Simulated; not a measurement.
## KF: point defects

The parent structure is a 16-atom supercell of KF in the rock salt structure (space group Fm-3m, No. 225; a = 5.319 Å) at its relaxed geometry.

One neutral defect a cell, atoms relaxed at fixed cell.

Calculations: r2SCAN (PAW; 500 eV plane waves; no spin-orbit coupling), earlier PAW set.

```json
[
 {"case": "perfect supercell", "pressure": "0.0 GPa", "largest displacement of a host atom from its site in the perfect cell": "–"},
 {"case": "Li interstitial (started 1.88 Å from the nearest host atom), symmetric start", "pressure": "4.2 GPa", "largest displacement of a host atom from its site in the perfect cell": "0.44 Å"},
 {"case": "H interstitial (started 2.08 Å from the nearest host atom)", "pressure": "___", "largest displacement of a host atom from its site in the perfect cell": "___"},
 {"case": "Ca on a K site, symmetric start", "pressure": "1.4 GPa", "largest displacement of a host atom from its site in the perfect cell": "0.38 Å"},
 {"case": "K vacancy", "pressure": "0.4 GPa", "largest displacement of a host atom from its site in the perfect cell": "0.15 Å"},
 {"case": "F interstitial (started 2.08 Å from the nearest host atom), symmetric start", "pressure": "2.3 GPa", "largest displacement of a host atom from its site in the perfect cell": "0.36 Å"}
]
```

Question: Complete the table.

Answer: 
- H interstitial (started 2.08 Å from the nearest host atom), pressure: 0.9 GPa
- H interstitial (started 2.08 Å from the nearest host atom), largest displacement of a host atom from its site in the perfect cell: 0.07 Å

The magnetic state is the one reached from the starting moments; the real material's order can differ, and small cells can't hold many antiferromagnetic ones. In so small a cell the defect repeats every few ångströms: this is an ordered compound, not a dilute defect. The mesh was chosen for an insulator and is coarse for the gapless case. Defects with a symmetric start kept the site's symmetry and may sit on a saddle; the others started slightly shaken. Seeded moments were not kept for Li interstitial (started 1.88 Å from the nearest host atom) and Ca on a K site.
